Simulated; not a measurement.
The parent structure is Ta in the bcc (W type) structure (space group Im-3m, No. 229; relaxed with 0.1 eV smearing).

```yaml
crystal:
  lattice:
    - [-1.66023, 1.66023, 1.66023]
    - [1.66023, -1.66023, 1.66023]
    - [1.66023, 1.66023, -1.66023]
  atoms:
    - { symbol: Ta, position: [0.00000, 0.00000, 0.00000] }
```

Cartesian axes are those of the cell as printed.

Computed with Kohn–Sham DFT with the PBE functional, run with PAW and 420 eV plane waves, no spin-orbit coupling.

Strains are applied to the cell and any free atomic positions relax; under biaxial strain the out-of-plane vector relaxes too.

One change was made to it. Results:

```csv
quantity,base,after
shortest interatomic distance,2.876 Å,2.857 Å
energy relative to the base (free energy F),0 meV/atom,+25 meV/atom
```

Question: Which of these changes matches the shifts?
A) biaxial strain +1.00 %, plane normal [001], relaxed out of plane
B) biaxial strain −1.00 %, plane normal [001], relaxed out of plane
C) biaxial strain −3.00 %, plane normal [001], relaxed out of plane
D) biaxial strain −0.50 %, plane normal [001], relaxed out of plane

Answer: C, biaxial strain −3.00 %, plane normal [001], relaxed out of plane. For comparison, the energy relative to the base in the other runs: biaxial strain −0.50 %, plane normal [001], relaxed out of plane gives +0.7 meV/atom; biaxial strain −1.00 %, plane normal [001], relaxed out of plane gives +2.7 meV/atom; biaxial strain +1.00 %, plane normal [001], relaxed out of plane gives +2.5 meV/atom.

Whether these cells are dynamically stable was not tested. The final runs are not spin-polarised.
